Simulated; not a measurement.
Consider the formation energy of AgAu (P4/mmm) from the elements. Reaction: Au (fcc) + Ag (fcc) → AgAu (P4/mmm). The sign is products less reactants. The value is per atom of the solid.

AgAu (P4/mmm), 2 atoms in the cell; this is a structure built by hand that this text hasn't matched to a measured one, k-point mesh 16×16×12 on the run's own vectors.
```xyz
2
Lattice="2.9206 0.0000 0.0000 0.0000 2.9206 0.0000 0.0000 0.0000 4.1820" Properties=species:S:1:pos:R:3 pbc="T T T"
Ag     1.4603     1.4603     2.0910
Au     0.0000     0.0000     0.0000
```

Au (fcc, Fm-3m), 1 atom in the cell, k-point mesh 24×24×24 on the run's own vectors. Conventional cell: a = b = c = 4.158 Å, α = β = γ = 90.00°.

Ag (fcc, Fm-3m), 1 atom in the cell, k-point mesh 26×26×26 on the run's own vectors. Conventional cell: a = b = c = 4.1479 Å, α = β = γ = 90.00°.

All numbers come from an electronic-structure code, plane waves with PAW, the program's default PAW set, cutoff 420 eV, 500 eV for r2SCAN. The structures are at rest with PBE; other levels are single points on them. Neutral cells; Fermi-Dirac smearing of at most 0.10 eV in the solids, energies taken to zero width. The lattices are those relaxed with PBE, so at other levels the solids can be strained, which adds to the spread. A dispersion term (D3(BJ), or D4 for r2SCAN) was computed beside these levels and is taken off wherever the name lacks it. Static lattices, no vibrational contributions. Spin-orbit coupling is left out.

### Question
Give the value at the level PBE.

### Answer
-0.06 eV/atom, for Au (fcc) + Ag (fcc) → AgAu (P4/mmm).

### Question
List the value at the remaining levels and say how far they part.

### Answer
```tsv
Functional	value (eV/atom)	less PBE
r2SCAN	-0.08	-0.02
```

The levels span 0.02 eV/atom, from r2SCAN (-0.08) to PBE (-0.06).
